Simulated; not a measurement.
A. SnO$_{2}$ (P4_2/mnm) (masses: r2SCAN; dielectric response: LDA)
B. ZnO (P6_3mc) (masses: PBE with spin-orbit coupling; dielectric response: LDA)
C. RhAgO2 (R-3m) (masses: PBEsol; dielectric response: LDA)
D. AgI (F-43m) (masses: PBEsol with spin-orbit coupling; dielectric response: LDA)

**Question.** Order these by polar-phonon-limited electron mobility at 300 K, highest first (inputs computed with an electronic-structure code).

**Answer.** C (3300 cm²/(V·s)), B (1390 cm²/(V·s)), D (780 cm²/(V·s)), A (490 cm²/(V·s))

Mobilities by the iterated Boltzmann equation for weak coupling. Model: isotropic Fröhlich coupling of one parabolic band to one effective longitudinal optical (LO) phonon, from the dielectric constants and phonon modes at the zone centre, chosen so that α equals the sum over the polar modes. Acoustic, nonpolar, intervalley and impurity scattering are left out, and they lower the mobility further; with several valleys or bands the averaged mass is a rough stand-in. Semilocal functionals tend to overestimate ε∞, which makes α low and the mobility high. Their gaps are also too small (0.73 eV for ZnO and 0.41 eV for RhAgO2 here), which tends to make electron masses too light, in ZnO above all, and raises the mobility again. The order is that of these inputs and this model, and measured mobilities may order differently.

Computed structure with no diffraction record at hand here (it may be known, metastable or hypothetical): RhAgO2 (R-3m).
